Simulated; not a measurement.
System: interstitial Cu in Ta3N5 (Cmcm) (charge state +1). Level of theory: PBE, PAW (plane waves to 420 eV).

Cell of 96 host sites held at the relaxed PBE lattice; the Γ point alone; Fermi-Dirac width 0.01 eV, spin-restricted; finite-size errors left in. Energies are static. Spin-orbit coupling is left out. The charge state is imposed; whether it is stable for some Fermi level was not computed. Sites that were not tried may lie lower.

Barriers: single points on a 2×2×2 k-point mesh shifted by half a step at the bands' geometries (they differ from the bands' own by up to 0.06 eV, and are uncertain by about as much).

The step: a direct jump of one Cu atom. Atoms about the jump, Cartesian Å from the middle of the jump, before and after:

```csv
atom,x0,y0,z0,x1,y1,z1
Cu1,0.00,0.15,1.47,0.00,-0.15,-1.47
N2,0.00,1.98,-0.79,0.00,1.90,-0.79
N3,0.00,-1.90,0.79,0.00,-1.98,0.79
N4,1.91,0.48,1.24,2.01,0.48,1.23
N5,-2.01,-0.48,-1.23,-1.91,-0.48,-1.24
N6,-1.91,0.48,1.24,-2.01,0.48,1.23
N7,2.01,-0.48,-1.23,1.91,-0.48,-1.24
Ta8,-1.96,1.40,-0.67,-1.99,1.44,-0.58
Ta9,1.99,-1.44,0.58,1.96,-1.40,0.67
Ta10,-1.99,-1.44,0.58,-1.96,-1.40,0.67
Ta11,1.96,1.40,-0.67,1.99,1.44,-0.58
```

Q: Where do these atoms stand at the saddle point, and how high is it?

A: 
```csv
atom,x,y,z
Cu1,0.00,0.00,0.00
N2,0.00,1.91,-0.77
N3,0.00,-1.91,0.76
N4,1.97,0.48,1.21
N5,-1.97,-0.47,-1.22
N6,-1.97,0.48,1.21
N7,1.97,-0.47,-1.22
Ta8,-2.04,1.44,-0.70
Ta9,2.04,-1.43,0.69
Ta10,-2.04,-1.43,0.69
Ta11,2.04,1.44,-0.70
```
It lies 1.21 eV above the start and 1.21 eV above the end. The check of the saddle point's order was inconclusive, and it lies on a symmetry element of the cell, where a band can be held.
